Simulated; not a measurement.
A (0001) superlattice of 6 layers of ZnS and 6 of CdS (both in the wurtzite type), in-plane lattice that of CdS; the cell holds Zn6S12Cd6 (ZnS held in this type, which need not be the stable form). The layers are 18.0 Å (ZnS) and 20.5 Å (CdS) thick, and the averaged potential energy of an electron has a slope of -1.1 MV/cm × e in ZnS.

These are PBE (plane waves to 420 eV, PAW) values and carry that method's errors. Spin–orbit coupling is left out. Its k-point mesh 9×9×1, Fermi–Dirac width 0.01 eV.

Q: What slope does periodicity ask of CdS, and what drop builds up across ZnS?

A: The potential must return over a period, so the slope in CdS is −(-1.1) × 18.0 / 20.5 ≈ +1 MV/cm × e if the steps at the two interfaces cancel; the supercell shows +1.1. The drop across ZnS is 0.19 eV.
